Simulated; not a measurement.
Consider ZrSe2 in the CdI2 type structure (space group P-3m1, No. 164; layered, stacked along the Cartesian z axis).

```xyz
3
Lattice="3.7885 0.0000 0.0000 -1.8943 3.2810 0.0000 0.0000 0.0000 6.1821" Properties=species:S:1:pos:R:3 pbc="T T T"
Zr     0.0000     0.0000     0.0000
Se     0.0000     2.1873     1.5685
Se     1.8943     1.0937     4.6136
```

All numbers come from r2SCAN+rVV10/PAW, no spin-orbit coupling.

Before the change:

Band gap: 0.59 eV

Modification: a free-standing slab of 2 layers (6 atoms, 3 a layer) is cut normal to the stacking axis, with 15 Å of vacuum and the in-plane cell relaxed.

Question: Predict the new band gap.

Answer: The band gap increases by 0.162 eV, from 0.59 eV to 0.76 eV.

Question: What happens to the gap character?

Answer: The gap character amounts to indirect, Γ → M.

Question: How does this affect the excess energy per area of both faces?

Answer: The excess energy per area of both faces (slab less bulk energy over the cell's area: twice a surface energy) is 0.32 J/m².

Question: How does this affect the valence-band top at Γ?

Answer: The valence-band top at Γ (three highest levels, from the VBM) comes out as 0.00, 0.00, -0.09 eV.

The excess energy carries the mismatch between the slab's and the bulk's meshes. No phonon test of stability was made.
